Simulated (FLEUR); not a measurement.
Worked example: relaxation of the atoms of a (001) slab of Tl (cut from a parent of space group no. 194; 4 atoms in the cell) in FLEUR.

Computed with FLEUR with PBE, all-electron FLAPW (FLEUR, film geometry), scalar-relativistic valence.

The change in words: 4 atoms deep slab; epsforce: 1e-05 → 0.001; valenceElectrons: 26 → 52; dVac: 11 bohr → 21.4 bohr; dTilda: 13.5 bohr → 23.9 bohr. Reference geometry:
```xyz
2
Lattice="3.4496 0.0000 0.0000 -1.7248 2.9875 0.0000 0.0000 0.0000 16.7517" Properties=species:S:1:pos:R:3 pbc="T T T"
Tl     1.7248     0.9958     9.7517
Tl     0.0000     1.9916     7.0000
```

Reference input (self-consistent single point, DFT, PBE, all-electron FLAPW (FLEUR, film geometry), scalar-relativistic valence): Kmax = 3.8 1/bohr; GmaxXC = 15.2 1/bohr; xcFunctional = pbe; jspins = 1; l_soc = F; mode = hist; fermiSmearingEnergy = 0.00367493 Htr; mesh (inpgen div1-3) = 5 5 1; inpgen gamma flag = false; Gmax = 15.2 1/bohr; numbands = 0; maxIterBroyd = 15. This run's input differs from it in these lines:

```diff
@@ -5,3 +5,3 @@
 -3.2594186627 5.6454789531 0.0000000000
-0.0000000000 0.0000000000 14.1999598745 11.1999598745
+0.0000000000 0.0000000000 24.6000929842 21.6000929842
 1.0
@@ -9,5 +9,7 @@
 
-2
-81 0.6666666667 0.3333333333 2.5999799373
-81 0.3333333333 0.6666666667 -2.5999799373
+4
+81 0.6666666667 0.3333333333 -2.6000855911
+81 0.3333333333 0.6666666667 -7.8000464921
+81 0.6666666667 0.3333333333 7.8000464921
+81 0.3333333333 0.6666666667 2.6000855911
 
@@ -30,3 +32,3 @@
       <expertModes spex="0" secvar="F"/>
-      <geometryOptimization l_f="T" forcealpha="1.0" forcemix="BFGS" epsdisp="0.00001" epsforce="0.00001"/>
+      <geometryOptimization l_f="T" forcealpha="1.0" forcemix="BFGS" epsdisp="0.0001" epsforce="0.001"/>
       <ldaU l_linMix="F" mixParam="0.05" spinf="1.0"/>
@@ -34,3 +36,3 @@
    <cell>
-      <bzIntegration valenceElectrons="26.0" mode="hist" fermiSmearingEnergy="0.00367493">
+      <bzIntegration valenceElectrons="52.0" mode="hist" fermiSmearingEnergy="0.00367493">
          <kPointListSelection listName="default-1"/>
@@ -41,3 +43,3 @@
       <xi:include xmlns:xi="http://www.w3.org/2001/XInclude" href="sym.xml"> </xi:include>
-      <filmLattice scale="1.0" dVac="11.0000" dTilda="13.5000">
+      <filmLattice scale="1.0" dVac="21.4000" dTilda="23.9000">
          <bravaisMatrixFilm>
@@ -65,4 +67,9 @@
       <atomGroup species="Thallium (Tl)">
-         <filmPos label="                   1">-1.000/3.000 1.000/3.000 2.5999799373</filmPos>
-         <filmPos label="                   2">1.000/3.000 -1.000/3.000 -2.5999799373</filmPos>
+         <filmPos label="                   1">-1.000/3.000 1.000/3.000 -2.6000855911</filmPos>
+         <filmPos label="                   4">1.000/3.000 -1.000/3.000 2.6000855911</filmPos>
+         <force calculate="T" relaxXYZ="TTT"/>
+      </atomGroup>
+      <atomGroup species="Thallium (Tl)">
+         <filmPos label="                   2">1.000/3.000 -1.000/3.000 -7.8000464921</filmPos>
+         <filmPos label="                   3">-1.000/3.000 1.000/3.000 7.8000464921</filmPos>
          <force calculate="T" relaxXYZ="TTT"/>
```

Step 2 (relax):

```xml
<?xml version="1.0" encoding="UTF-8" standalone="no"?>
<fleurInput fleurInputVersion="0.39">
   <comment>
      Tl slab                                                                                             
   </comment>
   <calculationSetup>
      <cutoffs Kmax="3.8" Gmax="15.2" GmaxXC="15.2" numbands="0"/>
      <scfLoop itmax="80" minDistance="0.00001" maxIterBroyd="15" imix="Anderson" alpha="0.05" precondParam="0.8" spinf="2.0"/>
      <coreElectrons ctail="T" frcor="F" kcrel="0" coretail_lmax="0"/>
      <xcFunctional name="pbe" relativisticCorrections="F"/>
      <magnetism jspins="1"/>
      <soc l_soc="F" theta="0.0" phi="0.0" spav="F"/>
      <expertModes spex="0" secvar="F"/>
      <geometryOptimization l_f="T" forcealpha="1.0" forcemix="BFGS" epsdisp="0.0001" epsforce="0.001"/>
      <ldaU l_linMix="F" mixParam="0.05" spinf="1.0"/>
   </calculationSetup>
   <cell>
      <bzIntegration valenceElectrons="52.0" mode="hist" fermiSmearingEnergy="0.00367493">
         <kPointListSelection listName="default-1"/>
         <!-- k-points included here -->
         <xi:include xmlns:xi="http://www.w3.org/2001/XInclude" href="kpts.xml"> </xi:include>
      </bzIntegration>
      <!-- symmetry operations included here -->
      <xi:include xmlns:xi="http://www.w3.org/2001/XInclude" href="sym.xml"> </xi:include>
      <filmLattice scale="1.0" dVac="21.4000" dTilda="23.9000">
         <bravaisMatrixFilm>
            <row-1>    6.5188375213000000    -0.0000001131000000</row-1>
            <row-2>   -3.2594186626999999     5.6454789530999996</row-2>
         </bravaisMatrixFilm>
         <vacuumEnergyParameters vacuum="1" spinUp="-.25" spinDown="-.25"/>
      </filmLattice>
   </cell>
   <atomSpecies>
      <species name="Thallium (Tl)" element="Tl" atomicNumber="81">
         <mtSphere radius="2.68" gridPoints="925" logIncrement="0.015"/>
         <atomicCutoffs lmax="10" lnonsphr="8"/>
         <electronConfig flipSpins="F">
            <coreConfig>(1s1/2) (2s1/2) (2p1/2) (2p3/2) (3s1/2) (3p1/2) (3p3/2) (4s1/2) (3d3/2) (3d5/2) (4p1/2) (4p3/2) (5s1/2) (4d3/2) (4d5/2) (4f5/2) (4f7/2) (5p1/2) (5p3/2)</coreConfig>
            <valenceConfig>(6s1/2) (5d3/2) (5d5/2) (6p1/2) (6p3/2)</valenceConfig>
            <stateOccupation state="(6p1/2)" spinUp="0.1666666666667" spinDown="0.1666666666667"/>
            <stateOccupation state="(6p3/2)" spinUp="0.3333333333333" spinDown="0.3333333333333"/>
         </electronConfig>
         <energyParameters s="6" p="6" d="6" f="5"/>
         <lo type="SCLO" l="2" n="5" eDeriv="0"/>
      </species>
   </atomSpecies>
   <atomGroups>
      <atomGroup species="Thallium (Tl)">
         <filmPos label="                   1">-1.000/3.000 1.000/3.000 -2.6000855911</filmPos>
         <filmPos label="                   4">1.000/3.000 -1.000/3.000 2.6000855911</filmPos>
         <force calculate="T" relaxXYZ="TTT"/>
      </atomGroup>
      <atomGroup species="Thallium (Tl)">
         <filmPos label="                   2">1.000/3.000 -1.000/3.000 -7.8000464921</filmPos>
         <filmPos label="                   3">-1.000/3.000 1.000/3.000 7.8000464921</filmPos>
         <force calculate="T" relaxXYZ="TTT"/>
      </atomGroup>
   </atomGroups>
   <output dos="F" band="F" slice="F">
      <checks vchk="F" cdinf="F"/>
      <bandDOS minEnergy="-.5*Htr" maxEnergy="0.5*Htr" sigma="0.015" storeEVData="T"/>
      <vacuumDOS vacdos="F" integ="F" star="F" nstars="0" locx1="0.0" locy1="0.0" locx2="0.0" locy2="0.0" nstm="0" tworkf="0.0"/>
      <unfoldingBand unfoldBand="F" supercellX="1" supercellY="1" supercellZ="1"/>
      <plotting iplot="0" polar="F">
         <plot TwoD="T" vec1="  1.0  0.0  0.0" vec2="  0.0  1.0  0.0" vec3="  0.0  0.0  1.0" zero="  0.0  0.0 -0.5" file="plot"/>
      </plotting>
      <chargeDensitySlicing numkpt="0" minEigenval="0.0" maxEigenval="0.0" nnne="0" pallst="F"/>
      <specialOutput eonly="F"/>
      <magneticCircularDichroism mcd="F" energyLo="-10.0" energyUp="0.0"/>
   </output>
  <!-- We include the file relax.xml here to enable relaxations (see documentation) -->
  <xi:include xmlns:xi="http://www.w3.org/2001/XInclude" href="relax.xml"> <xi:fallback/> </xi:include>
</fleurInput>
```

Output (repeated stretches shortened):

Output of step 1:

```
 Iteration:     1   Distance:       5.93269305 me/bohr^3
 Iteration:     2   Distance:       5.56526305 me/bohr^3
 Iteration:     3   Distance:       1.20062779 me/bohr^3
 Iteration:     4   Distance:       0.37223209 me/bohr^3
 Iteration:     5   Distance:       0.31987427 me/bohr^3
   [... 25 lines left out ...]
 Iteration:    31   Distance:       0.00002461 me/bohr^3
 Iteration:    32   Distance:       0.00001816 me/bohr^3
 Iteration:    33   Distance:       0.00001025 me/bohr^3
 Iteration:    34   Distance:       0.00000958 me/bohr^3
 Reset of history
 Run finished successfully
 Stop message:
   Structural relaxation: new displacements generated

[file out, last iteration]
             iter=     35
[...]
          vacuum :                            -0.0056483723
 9990nmzxy=  100
 9992nmzdiff=  153
          vacuum :                            -0.0444332498
          total density-effective poten   -1.4429488908E+05
          vacuum :                            -0.0355041846
          total charge density-energy d   -1.5280861978E+03
 Updated energy parameters for spin:           1
[...]
 fermi energy and band-weighting factors:

[...]
FERMIE:
          first approx. to ef    (T=0)  :  -0.125995 htr   (energy of the highest occ. eigenvalue)
          number of occ. states  (T=0)  :        130
          first approx. to seigv (T=0)  : -25.582608 htr
   [... lines left out ...]
FERHIS:  Fermi-Energy by histogram:
          bandgap                     :   0.005622 htr
          charge neutrality (T=0)     :   0.000000    (zero if the highest occ. eigenvalue is "entirely" occupied)
     EF_NEWTON:  Adjust Fermi-Energy by Newton-Method.
 Direct bandgap for spin            1 :    5.6219092916060670E-003  Htr
 ---->    free energy=                    -81155.6693642567 htr
   [... lines left out ...]
      extrapolation for T->0
 ---->    total electron energy=          -81155.6675703650 htr
 ***** TOTAL FORCES ON ATOMS *****
 TOTAL FORCE FOR ATOM TYPE=  1  X= -3.259   Y=  1.882   Z= -2.600
                       FX_TOT= 0.000000 FY_TOT= 0.000000 FZ_TOT= 0.003386
 TOTAL FORCE FOR ATOM TYPE=  2  X=  3.259   Y= -1.882   Z= -7.800
                       FX_TOT= 0.000000 FY_TOT= 0.000000 FZ_TOT=-0.006777
```

Output of step 2:

```
      Welcome to FLEUR        (www.flapw.de)
      MaX-Release 8.1          (www.max-centre.eu)

 ========== k-point set info ==========
 Selected k-point list: default-1
 k-point list type: mesh
 5 x 5 x 1
 Number of k points: 5

 ------------Calculation Setup---------------------------
 Number of basis functions:          844
 Iteration:     1   Distance:       0.21314218 me/bohr^3
 Iteration:     2   Distance:       0.19781408 me/bohr^3
 Iteration:     3   Distance:       0.06650360 me/bohr^3
 Iteration:     4   Distance:       0.03303559 me/bohr^3
 Iteration:     5   Distance:       0.02817338 me/bohr^3
 Iteration:     6   Distance:       0.01168033 me/bohr^3
   [... 13 lines left out ...]
 Iteration:    20   Distance:       0.00004459 me/bohr^3
 Iteration:    21   Distance:       0.00002348 me/bohr^3
 Iteration:    22   Distance:       0.00001441 me/bohr^3
 Iteration:    23   Distance:       0.00001058 me/bohr^3
 Iteration:    24   Distance:       0.00000298 me/bohr^3
 Reset of history

 Run finished successfully
 Stop message:
   Structural relaxation: new displacements generated

      Welcome to FLEUR        (www.flapw.de)
      MaX-Release 8.1          (www.max-centre.eu)

 ========== k-point set info ==========
 Selected k-point list: default-1
 k-point list type: mesh
 5 x 5 x 1
 Number of k points: 5

 ------------Calculation Setup---------------------------
 Number of basis functions:          844
 Iteration:     1   Distance:      10.22489936 me/bohr^3
 Iteration:     2   Distance:       9.53617666 me/bohr^3
 Iteration:     3   Distance:       2.78006814 me/bohr^3
 Iteration:     4   Distance:       2.38619341 me/bohr^3
 Iteration:     5   Distance:       1.04961214 me/bohr^3
 Iteration:     6   Distance:       1.05716182 me/bohr^3
   [... 18 lines left out ...]
 Iteration:    25   Distance:       0.00009034 me/bohr^3
 Iteration:    26   Distance:       0.00003664 me/bohr^3
 Iteration:    27   Distance:       0.00001884 me/bohr^3
 Iteration:    28   Distance:       0.00001217 me/bohr^3
 Iteration:    29   Distance:       0.00000469 me/bohr^3
 Automatically reducing atom displacements because MT spheres crash into each other!
 Automatically reducing atom displacements because MT spheres crash into each other!
************FLEUR-Warning*****************
Error message: Strong MT spheres crash in structural relaxation
Error from PE:0/1
Warnings not ignored. To make the warning nonfatal create a file 'JUDFT_WARN_ONLY' in the working directory or start FLEUR with the -warn_only command line option.
```

The program stopped with an error in the step relax. 

The starting cell has typed, rounded lattice constants, without a prior relaxation at this level. The slab is cut from that crystal, and its faces start unrelaxed. Its lattice was rescaled by up to half a per cent. Spin-orbit coupling is off. Thallium is a metal: the band gap in the log is only the spacing between levels at the few k-points of the coarse 5 x 5 x 1 mesh. Values depend on the basis (sphere radii, cutoffs, local orbitals), which need not be converged.
